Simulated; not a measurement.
Start of a relaxation of cubic BaZrO3 (1 1 0) on zinc-blende InP (1 1 0) (film strained to the substrate, started from cuts of the bulks and a machine-learned relaxation; slabs In8P8 and Ba3Zr3O11, which can lie off the formulas), prepared with a machine-learned potential:

```xyz
33
Lattice="4.2144 0.0000 0.0107 4.2144 5.9600 -0.0011 0.0713 2.9265 26.9891" Properties=species:S:1:pos:R:3 pbc="T T T"
In     7.1067     6.0840     2.7555
In     5.1239     3.1767     0.8594
In     7.3662     5.9645     7.0778
In     5.2190     2.9881     5.0086
In     7.3663     5.9956    11.3236
In     5.2737     2.9909     9.2503
In     2.5472     6.1753    15.4375
In     5.1770     3.1228    13.5464
P      2.8853     1.6113     0.7065
P      5.0181     4.5813     2.9770
P      3.0994     1.4990     4.9767
P      5.2590     4.4712     7.1223
P      3.1651     1.4993     9.1962
P      5.2557     4.5058    11.3322
P      3.0340     1.6071    13.3657
P      4.7741     4.6056    15.5672
Ba     3.7838     5.6470    18.7386
Zr     1.6295     2.6189    18.5890
O      6.0647     7.0149    17.2702
O      5.4260     4.0276    16.9364
O      3.6974     2.7816    18.7707
Ba     3.7150     2.7204    21.6523
Zr     5.8226     5.6833    21.6560
O      5.8443     4.2621    20.0908
O      5.7811     7.2108    20.1494
O      3.7160     5.6865    21.6522
Ba     3.6452     5.6838    24.5715
Zr     1.6043     2.6372    24.7027
O      5.8690     7.2607    23.1096
O      1.5959     4.2936    23.2502
O      3.7539     2.7661    24.5456
O      2.1290     3.9538    26.4274
O      5.6652     6.9749    25.9807
```

These are PBE (plane waves to 420 eV, PAW) values and carry that method's errors. No spin–orbit coupling; the runs are not spin-polarised. Its k-point mesh 7×4×1, Fermi–Dirac width 0.05 eV.

Held fixed: cell quantities a, b, gamma; free forces relaxed under 0.04 eV/Å.

Question: What does it relax into, and how much energy is released?

Answer: The energy falls by 0.431 eV, and the end has space group P1.

```xyz
33
Lattice="4.2144 0.0000 -0.0086 4.2144 5.9600 -0.0090 -0.0521 2.9779 26.8541" Properties=species:S:1:pos:R:3 pbc="T T T"
In     6.9764     6.1611     2.7990
In     4.9711     3.2458     0.8340
In     6.9980     6.1622     7.0219
In     4.8873     3.1718     4.9762
In     7.0057     6.1510    11.2195
In     4.8958     3.1820     9.1742
In     2.7030     6.2254    15.3703
In     4.9161     3.1803    13.3978
P      2.7398     1.6905     0.6957
P      4.8576     4.7024     2.9057
P      2.7783     1.6934     4.9236
P      4.8906     4.6744     7.0657
P      2.7887     1.6942     9.1393
P      4.9003     4.6727    11.2819
P      2.8203     1.7215    13.2990
P      4.9341     4.6700    15.5101
Ba     3.8427     5.5758    18.6738
Zr     1.6932     2.5449    18.5176
O      6.2109     6.9899    17.1912
O      5.4028     3.9921    16.8928
O      3.7808     2.6759    18.7378
Ba     3.8081     2.6059    21.5293
Zr     5.9154     5.5812    21.5250
O      5.9459     4.2061    19.9604
O      5.8547     7.1395    20.0574
O      3.8085     5.6211    21.5291
Ba     3.7732     5.5768    24.3846
Zr     1.7091     2.5445    24.5502
O      5.9774     7.1400    22.9922
O      1.6714     4.2068    23.0999
O      3.8367     2.6740    24.3213
O      2.2183     3.9892    26.1682
O      5.6230     6.9877    25.8572
```
